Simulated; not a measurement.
A structure of (Ru,W) alloy cell RuW (hexagonal close-packed start) off equilibrium:

```yaml
crystal:
  lattice:
    - [0.00255, -4.54273, -4.56835]
    - [-0.00557, 4.37000, -4.37126]
    - [6.12596, 0.08531, 4.47019]
  atoms:
    - { symbol: Ru, position: [0.62222, 0.36641, 0.25028] }
    - { symbol: Ru, position: [0.25451, 0.50781, 0.99926] }
    - { symbol: W, position: [0.75317, 0.00468, 0.00163] }
    - { symbol: Ru, position: [0.38328, 0.11640, 0.75034] }
    - { symbol: W, position: [0.50249, 0.74765, 0.49785] }
    - { symbol: Ru, position: [0.00351, 0.24752, 0.49991] }
    - { symbol: W, position: [0.12455, 0.86964, 0.24966] }
    - { symbol: W, position: [0.87721, 0.61938, 0.74918] }
    - { symbol: W, position: [0.49643, 0.25168, 0.50060] }
    - { symbol: Ru, position: [0.12788, 0.37312, 0.24945] }
    - { symbol: W, position: [0.62653, 0.87658, 0.25138] }
    - { symbol: W, position: [0.24634, 0.00480, 0.99842] }
    - { symbol: W, position: [0.37109, 0.62529, 0.74876] }
    - { symbol: Ru, position: [0.86768, 0.12367, 0.75090] }
    - { symbol: Ru, position: [0.99732, 0.75290, 0.50161] }
    - { symbol: Ru, position: [0.74578, 0.51248, 0.00076] }
```

Level of theory: PBE (plane waves to 420 eV, PAW). Scalar-relativistic, without spin–orbit coupling; the runs are not spin-polarised. Its k-point mesh 6×6×6, Fermi–Dirac width 0.05 eV.

Q: What forces act on the atoms (eV/Å, in the order given), and what is the pressure?

A: 
| atom | Fx | Fy | Fz |
|---|---|---|---|
| Ru1 | -0.149 | -0.144 | 0.837 |
| Ru2 | -0.710 | 0.394 | -0.944 |
| W3 | 0.704 | 0.124 | -0.031 |
| Ru4 | 0.172 | -1.055 | -0.062 |
| W5 | -0.325 | 0.008 | -0.129 |
| Ru6 | 0.434 | -0.300 | 0.025 |
| W7 | 0.366 | -0.439 | 0.002 |
| W8 | -0.340 | 0.094 | 0.521 |
| W9 | 0.299 | 0.057 | 0.077 |
| Ru10 | -0.246 | -0.482 | -0.171 |
| W11 | 0.397 | 0.252 | 0.314 |
| W12 | -0.734 | 0.122 | -0.303 |
| W13 | -0.423 | -0.378 | -0.294 |
| Ru14 | 0.271 | 0.434 | 0.688 |
| Ru15 | -0.357 | 0.219 | -0.008 |
| Ru16 | 0.643 | 1.096 | -0.520 |

Pressure: -1.21 GPa.
